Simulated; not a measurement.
# NbN under a change: Li interstitial (started 1.55 Å from the nearest host atom)

Start from a 24-atom supercell of NbN in the rock salt structure (space group Fm-3m, No. 225; a = 4.380 Å) at its relaxed geometry.

One thing is altered: a neutral Li interstitial (started 1.55 Å from the nearest host atom), atoms relaxed at fixed cell, starting from a slightly rattled geometry.

Level of theory: PBEsol, PAW, cutoff 420 eV, no spin-orbit coupling, earlier PAW set. Γ-centred 6×5×6 mesh, Fermi–Dirac width 0.05 eV.

| quantity | base | changed | shift |
|---|---|---|---|
| pressure | 0.0 GPa | 9.7 GPa | +9.7 GPa |
| largest displacement of a host atom from its site in the perfect cell | – | 0.36 Å | – |
| final site of the added atom | – | 4 N at 1.77–1.82 Å (tetrahedral) | – |

In so small a cell the defect repeats every few ångströms: this is an ordered compound, not a dilute defect. All final runs are without spin polarisation. The defect cell is not spin-polarised.
